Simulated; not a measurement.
**tetragonal HfO2 (1 1 0) on alpha cristobalite (0 0 1), 2 In on Hf sites and one O taken out at each interface, 2 anions of the cut taken off so that formal charges cancel (film strained to the substrate, faces as cut)**

A periodic stack without vacuum, tetragonal HfO2 (1 1 0) on alpha cristobalite (0 0 1), 2 In on Hf sites and one O taken out at each interface, 2 anions of the cut taken off so that formal charges cancel (film strained to the substrate, faces as cut): substrate slab Si8O14, film In4O16Hf4, surface cells [[0, 1], [-1, 0]] and [[0, -1], [1, 0]], film strained by -3.4 and -0.3 %, faces Si/Si and O/O as cut (like faces can put a slab off its formula).

The start was prepared with a machine-learned potential, and the result is one local minimum, with the in-plane cell held and forces under 0.04 eV/Å; the film can end far from its bulk form.

The numbers are results of PBE (plane waves to 420 eV, PAW), not measurements. Spin–orbit coupling is left out; the runs are not spin-polarised; PBE gaps are too small against experiment. Its k-point mesh 5×5×1, Fermi–Dirac width 0.05 eV.

The interface area is 25.8 Å², the period comes out as 25.34 Å and the gaps between the outermost planes at the two interfaces is 0.82 and 1.00 Å. The O–Si contacts across the interfaces within 1.22 times the sum of covalent radii is 4, mean 1.64 Å. The In–Si contacts across the interfaces within 1.22 times the sum of covalent radii comes out as 1, mean 2.94 Å.

```yaml
crystal:
  lattice:
    - [5.08269, -0.00313, 0.06696]
    - [-0.00265, 5.06390, 0.44087]
    - [2.88587, -0.26960, 25.45386]
  atoms:
    - { symbol: Si, position: [0.04961, 0.55008, 0.16600] }
    - { symbol: Si, position: [0.61862, 0.14949, 0.02232] }
    - { symbol: Si, position: [0.58787, 0.62262, 0.09376] }
    - { symbol: Si, position: [0.00415, 0.01989, 0.23854] }
    - { symbol: O, position: [0.11323, 0.77740, 0.20406] }
    - { symbol: O, position: [0.31932, 0.49421, 0.12712] }
    - { symbol: O, position: [0.52623, 0.91700, 0.06877] }
    - { symbol: O, position: [0.81809, 0.65136, 0.13135] }
    - { symbol: O, position: [0.95008, 0.27814, 0.20001] }
    - { symbol: O, position: [0.68618, 0.42602, 0.04733] }
    - { symbol: Si, position: [0.86310, 0.44401, 0.45416] }
    - { symbol: Si, position: [0.45559, 0.99263, 0.31091] }
    - { symbol: Si, position: [0.40704, 0.46362, 0.38295] }
    - { symbol: Si, position: [0.84975, 0.92495, 0.52430] }
    - { symbol: O, position: [0.95483, 0.69065, 0.48591] }
    - { symbol: O, position: [0.13057, 0.35872, 0.41751] }
    - { symbol: O, position: [0.34664, 0.72509, 0.34573] }
    - { symbol: O, position: [0.63122, 0.54513, 0.41915] }
    - { symbol: O, position: [0.72729, 0.92573, 0.27378] }
    - { symbol: O, position: [0.73658, 0.18171, 0.49059] }
    - { symbol: O, position: [0.22729, 0.09578, 0.27521] }
    - { symbol: O, position: [0.52091, 0.22538, 0.34769] }
    - { symbol: In, position: [0.74870, 0.44780, 0.61883] }
    - { symbol: In, position: [0.27433, 0.91150, 0.61570] }
    - { symbol: O, position: [0.61767, 0.76172, 0.56627] }
    - { symbol: O, position: [0.05925, 0.06224, 0.55676] }
    - { symbol: Hf, position: [0.20296, 0.35570, 0.71034] }
    - { symbol: Hf, position: [0.68708, 0.90253, 0.72595] }
    - { symbol: O, position: [0.50850, 0.64131, 0.68424] }
    - { symbol: O, position: [0.51098, 0.14787, 0.65509] }
    - { symbol: O, position: [0.11692, 0.53573, 0.63346] }
    - { symbol: O, position: [0.00002, 0.07057, 0.67823] }
    - { symbol: Hf, position: [0.71490, 0.39820, 0.81661] }
    - { symbol: Hf, position: [0.18364, 0.92815, 0.83236] }
    - { symbol: O, position: [0.93754, 0.59980, 0.74813] }
    - { symbol: O, position: [0.94627, 0.10731, 0.77880] }
    - { symbol: O, position: [0.45234, 0.68946, 0.79527] }
    - { symbol: O, position: [0.45403, 0.18837, 0.76178] }
    - { symbol: In, position: [0.13846, 0.34548, 0.93129] }
    - { symbol: In, position: [0.63290, 0.91559, 0.92036] }
    - { symbol: O, position: [0.41997, 0.18623, 0.86611] }
    - { symbol: O, position: [0.85845, 0.68512, 0.86017] }
    - { symbol: O, position: [0.91421, 0.18940, 0.87794] }
    - { symbol: O, position: [0.87391, 0.04980, 0.98294] }
    - { symbol: O, position: [0.27727, 0.72541, 0.91159] }
    - { symbol: O, position: [0.40218, 0.19031, 0.98108] }
```
